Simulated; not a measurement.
Structure of amorphous Si32O66 on silicon (110) (periodic cell): Atoms 1 to 72 are the crystal's; the lateral cell is the crystal's, and c was relaxed.

```yaml
crystal:
  lattice:
    - [10.94000, 0.00000, 0.00000]
    - [0.00000, 11.60362, 0.00000]
    - [0.00000, 0.00000, 24.46457]
  atoms:
    - { symbol: Si, position: [0.23937, 0.99090, 0.01282] }
    - { symbol: Si, position: [0.13517, 0.17227, 0.01380] }
    - { symbol: Si, position: [0.26106, 0.33019, 0.02626] }
    - { symbol: Si, position: [0.11687, 0.47516, 0.01155] }
    - { symbol: Si, position: [0.21837, 0.65732, 0.01001] }
    - { symbol: Si, position: [0.10396, 0.83116, 0.02148] }
    - { symbol: Si, position: [0.75142, 0.03898, 0.02859] }
    - { symbol: Si, position: [0.63369, 0.20312, 0.01390] }
    - { symbol: Si, position: [0.76741, 0.36166, 0.01241] }
    - { symbol: Si, position: [0.61318, 0.49996, 0.00427] }
    - { symbol: Si, position: [0.74075, 0.65831, 0.01396] }
    - { symbol: Si, position: [0.60505, 0.81417, 0.00653] }
    - { symbol: Si, position: [0.37040, 0.00027, 0.09124] }
    - { symbol: Si, position: [0.01340, 0.17053, 0.09500] }
    - { symbol: Si, position: [0.39251, 0.33538, 0.09869] }
    - { symbol: Si, position: [0.99873, 0.49805, 0.09214] }
    - { symbol: Si, position: [0.36832, 0.65881, 0.08517] }
    - { symbol: Si, position: [0.99467, 0.83041, 0.10238] }
    - { symbol: Si, position: [0.88782, 0.00585, 0.09958] }
    - { symbol: Si, position: [0.50598, 0.16339, 0.09317] }
    - { symbol: Si, position: [0.87935, 0.33168, 0.09396] }
    - { symbol: Si, position: [0.51189, 0.50243, 0.09063] }
    - { symbol: Si, position: [0.86890, 0.66475, 0.09423] }
    - { symbol: Si, position: [0.48925, 0.82898, 0.08761] }
    - { symbol: Si, position: [0.25881, 0.99894, 0.17499] }
    - { symbol: Si, position: [0.13592, 0.16663, 0.17456] }
    - { symbol: Si, position: [0.26062, 0.33270, 0.17466] }
    - { symbol: Si, position: [0.13097, 0.49621, 0.16765] }
    - { symbol: Si, position: [0.25299, 0.66158, 0.16802] }
    - { symbol: Si, position: [0.13225, 0.83095, 0.17713] }
    - { symbol: Si, position: [0.74441, 0.99355, 0.17174] }
    - { symbol: Si, position: [0.62567, 0.16113, 0.17303] }
    - { symbol: Si, position: [0.74656, 0.32877, 0.16997] }
    - { symbol: Si, position: [0.62464, 0.49681, 0.17376] }
    - { symbol: Si, position: [0.74870, 0.66113, 0.17403] }
    - { symbol: Si, position: [0.61971, 0.82485, 0.16666] }
    - { symbol: Si, position: [0.38282, 0.99255, 0.25575] }
    - { symbol: Si, position: [0.00033, 0.16339, 0.25014] }
    - { symbol: Si, position: [0.38416, 0.32882, 0.25429] }
    - { symbol: Si, position: [0.00086, 0.49094, 0.24309] }
    - { symbol: Si, position: [0.37391, 0.65299, 0.24864] }
    - { symbol: Si, position: [0.00140, 0.82430, 0.25475] }
    - { symbol: Si, position: [0.87945, 0.99316, 0.24697] }
    - { symbol: Si, position: [0.50883, 0.16345, 0.25468] }
    - { symbol: Si, position: [0.87329, 0.32917, 0.24741] }
    - { symbol: Si, position: [0.50805, 0.49471, 0.25574] }
    - { symbol: Si, position: [0.87904, 0.65726, 0.25209] }
    - { symbol: Si, position: [0.49990, 0.81895, 0.24737] }
    - { symbol: Si, position: [0.24962, 0.98827, 0.33257] }
    - { symbol: Si, position: [0.12356, 0.15844, 0.33007] }
    - { symbol: Si, position: [0.24868, 0.32271, 0.32820] }
    - { symbol: Si, position: [0.11146, 0.47898, 0.32434] }
    - { symbol: Si, position: [0.24181, 0.64582, 0.32667] }
    - { symbol: Si, position: [0.12978, 0.81888, 0.33197] }
    - { symbol: Si, position: [0.76756, 0.01988, 0.32703] }
    - { symbol: Si, position: [0.64196, 0.18244, 0.33316] }
    - { symbol: Si, position: [0.77032, 0.35228, 0.33272] }
    - { symbol: Si, position: [0.62921, 0.50402, 0.33886] }
    - { symbol: Si, position: [0.77592, 0.65248, 0.33791] }
    - { symbol: Si, position: [0.62282, 0.79330, 0.32658] }
    - { symbol: Si, position: [0.33618, 0.98454, 0.41939] }
    - { symbol: Si, position: [0.02186, 0.21816, 0.41321] }
    - { symbol: Si, position: [0.37787, 0.32002, 0.40613] }
    - { symbol: Si, position: [0.14242, 0.59887, 0.46683] }
    - { symbol: Si, position: [0.32454, 0.62800, 0.41561] }
    - { symbol: Si, position: [0.06584, 0.75900, 0.41933] }
    - { symbol: Si, position: [0.88616, 0.06529, 0.43390] }
    - { symbol: Si, position: [0.47127, 0.13700, 0.39851] }
    - { symbol: Si, position: [0.95473, 0.41489, 0.38799] }
    - { symbol: Si, position: [0.48982, 0.49049, 0.41712] }
    - { symbol: Si, position: [0.90752, 0.61140, 0.42242] }
    - { symbol: Si, position: [0.43533, 0.80289, 0.42327] }
    - { symbol: Si, position: [0.31072, 0.06406, 0.58322] }
    - { symbol: Si, position: [0.43367, 0.91573, 0.91892] }
    - { symbol: Si, position: [0.47611, 0.86483, 0.62092] }
    - { symbol: Si, position: [0.86562, 0.71432, 0.73709] }
    - { symbol: Si, position: [0.13689, 0.43391, 0.83448] }
    - { symbol: Si, position: [0.23568, 0.61569, 0.67596] }
    - { symbol: Si, position: [0.59740, 0.30143, 0.73312] }
    - { symbol: Si, position: [0.32327, 0.83292, 0.72533] }
    - { symbol: Si, position: [0.63223, 0.18257, 0.45129] }
    - { symbol: Si, position: [0.17722, 0.66839, 0.88996] }
    - { symbol: Si, position: [0.80265, 0.47978, 0.69449] }
    - { symbol: Si, position: [0.03999, 0.51217, 0.75393] }
    - { symbol: Si, position: [0.83038, 0.88748, 0.82719] }
    - { symbol: Si, position: [0.83598, 0.46644, 0.59568] }
    - { symbol: Si, position: [0.68110, 0.00338, 0.59998] }
    - { symbol: Si, position: [0.04728, 0.27363, 0.59431] }
    - { symbol: Si, position: [0.92691, 0.75885, 0.93006] }
    - { symbol: Si, position: [0.37415, 0.27338, 0.80548] }
    - { symbol: Si, position: [0.91455, 0.94485, 0.66999] }
    - { symbol: Si, position: [0.60229, 0.39268, 0.52460] }
    - { symbol: Si, position: [0.24078, 0.05698, 0.77121] }
    - { symbol: Si, position: [0.61541, 0.80383, 0.52882] }
    - { symbol: Si, position: [0.01047, 0.35592, 0.94590] }
    - { symbol: Si, position: [0.32551, 0.86492, 0.84119] }
    - { symbol: Si, position: [0.73287, 0.13182, 0.81320] }
    - { symbol: Si, position: [0.53837, 0.16083, 0.89654] }
    - { symbol: Si, position: [0.52420, 0.21995, 0.61227] }
    - { symbol: Si, position: [0.10307, 0.01537, 0.58981] }
    - { symbol: Si, position: [0.96498, 0.06732, 0.77648] }
    - { symbol: Si, position: [0.87356, 0.67716, 0.51706] }
    - { symbol: Si, position: [0.99638, 0.85250, 0.49820] }
    - { symbol: Si, position: [0.22618, 0.24613, 0.50386] }
    - { symbol: O, position: [0.55351, 0.27279, 0.67153] }
    - { symbol: O, position: [0.92532, 0.35402, 0.58236] }
    - { symbol: O, position: [0.66923, 0.29863, 0.48361] }
    - { symbol: O, position: [0.89829, 0.04072, 0.71801] }
    - { symbol: O, position: [0.69331, 0.40760, 0.72510] }
    - { symbol: O, position: [0.64009, 0.13833, 0.59188] }
    - { symbol: O, position: [0.51879, 0.02178, 0.89607] }
    - { symbol: O, position: [0.89893, 0.81252, 0.69121] }
    - { symbol: O, position: [0.54130, 0.20295, 0.96001] }
    - { symbol: O, position: [0.53188, 0.80736, 0.47496] }
    - { symbol: O, position: [0.38212, 0.93929, 0.58213] }
    - { symbol: O, position: [0.09104, 0.91231, 0.54326] }
    - { symbol: O, position: [0.92002, 0.96837, 0.47906] }
    - { symbol: O, position: [0.92937, 0.43676, 0.72525] }
    - { symbol: O, position: [0.72865, 0.71600, 0.52147] }
    - { symbol: O, position: [0.05257, 0.95602, 0.64596] }
    - { symbol: O, position: [0.30533, 0.13402, 0.52449] }
    - { symbol: O, position: [0.86178, 0.36376, 0.95764] }
    - { symbol: O, position: [0.53352, 0.76391, 0.58208] }
    - { symbol: O, position: [0.33731, 0.16288, 0.76709] }
    - { symbol: O, position: [0.70640, 0.44988, 0.56292] }
    - { symbol: O, position: [0.48099, 0.34217, 0.77115] }
    - { symbol: O, position: [0.72702, 0.98956, 0.81870] }
    - { symbol: O, position: [0.99906, 0.84685, 0.97141] }
    - { symbol: O, position: [0.15072, 0.51871, 0.70813] }
    - { symbol: O, position: [0.05127, 0.22074, 0.96082] }
    - { symbol: O, position: [0.84320, 0.83733, 0.88896] }
    - { symbol: O, position: [0.04463, 0.37681, 0.88064] }
    - { symbol: O, position: [0.96308, 0.94599, 0.81112] }
    - { symbol: O, position: [0.87911, 0.16349, 0.80736] }
    - { symbol: O, position: [0.89698, 0.58503, 0.56899] }
    - { symbol: O, position: [0.26354, 0.96325, 0.72176] }
    - { symbol: O, position: [0.21583, 0.77205, 0.84965] }
    - { symbol: O, position: [0.98427, 0.64464, 0.76197] }
    - { symbol: O, position: [0.74791, 0.09960, 0.45407] }
    - { symbol: O, position: [0.25051, 0.34806, 0.81695] }
    - { symbol: O, position: [0.02977, 0.67875, 0.89975] }
    - { symbol: O, position: [0.83878, 0.66813, 0.96149] }
    - { symbol: O, position: [0.67175, 0.18646, 0.86825] }
    - { symbol: O, position: [0.79570, 0.78013, 0.78700] }
    - { symbol: O, position: [0.39596, 0.14970, 0.62100] }
    - { symbol: O, position: [0.65967, 0.18592, 0.76059] }
    - { symbol: O, position: [0.25821, 0.99016, 0.82927] }
    - { symbol: O, position: [0.54121, 0.48691, 0.48323] }
    - { symbol: O, position: [0.69644, 0.92844, 0.99725] }
    - { symbol: O, position: [0.77836, 0.61764, 0.70794] }
    - { symbol: O, position: [0.51896, 0.75561, 0.37140] }
    - { symbol: O, position: [0.11847, 0.20021, 0.46415] }
    - { symbol: O, position: [0.81887, 0.98142, 0.62190] }
    - { symbol: O, position: [0.16330, 0.31543, 0.55529] }
    - { symbol: O, position: [0.02212, 0.13534, 0.57844] }
    - { symbol: O, position: [0.43029, 0.22939, 0.86404] }
    - { symbol: O, position: [0.58588, 0.94748, 0.64408] }
    - { symbol: O, position: [0.41520, 0.81020, 0.67461] }
    - { symbol: O, position: [0.50967, 0.32133, 0.56547] }
    - { symbol: O, position: [0.26227, 0.68010, 0.94500] }
    - { symbol: O, position: [0.39568, 0.82595, 0.78407] }
    - { symbol: O, position: [0.66503, 0.92400, 0.34390] }
    - { symbol: O, position: [0.87733, 0.00535, 0.37324] }
    - { symbol: O, position: [0.66514, 0.93548, 0.54173] }
    - { symbol: O, position: [0.20611, 0.54474, 0.86216] }
    - { symbol: O, position: [0.22378, 0.72868, 0.71925] }
    - { symbol: O, position: [0.32985, 0.97288, 0.95893] }
    - { symbol: O, position: [0.51513, 0.81901, 0.95166] }
    - { symbol: O, position: [0.10358, 0.11221, 0.76803] }
    - { symbol: O, position: [0.31334, 0.33097, 0.46853] }
```

Method: PBE, scalar-relativistic without spin-orbit coupling (plane waves to 420 eV, PAW).

The film was packed at random, melted and quenched on the CHGNet potential while the crystal's atoms were held, annealed with the faces free, and all was then relaxed with DFT. O atoms were pushed apart under 1.9 Å during the dynamics, to hinder bonds among them. The hot cell started wider than the set density and was brought back towards it in steps. It is the lowest in DFT energy of 4 quenches. It is a model cell: composition and starting density were chosen by hand. No dispersion term was used.

Cut-offs for bonds: Si-Si 2.60 Å, Si-O 1.90 Å, O-O 1.58 Å. Two cations that share two anions don't count as bonded, nor two that share one unless they lie closer than Si-Si 2.38 Å.

Question: Which bonds join crystal and film, and how many per nm² of interface (two interfaces a cell)?

Answer: Si-O: 22 (8.7 per nm²), Si-Si: 4 (1.6 per nm²).

Question: Give the coordination and bond lengths of the film's atoms.

Answer: 
```yaml
Mean coordination of Si by anions: 3.44 (4 with 2, 10 with 3, 18 with 4); 14 close contacts or bonds to cations besides
Mean coordination of O: 2.00 (66 with 2)
Mean Si-O bond: 1.640 Å (spread 0.017 Å)
Mean Si-Si bond: 2.392 Å (spread 0.070 Å)
Bond angle at Si: mean 109.6°, spread 5.6°
Bond angle at O: mean 139.4°, spread 12.1°
```

Question: How many Si atoms have 0, 1, 2, 3 and 4 or more oxygen neighbours?

Answer: 0: 56, 1: 11, 2: 8, 3: 11, 4: 18.
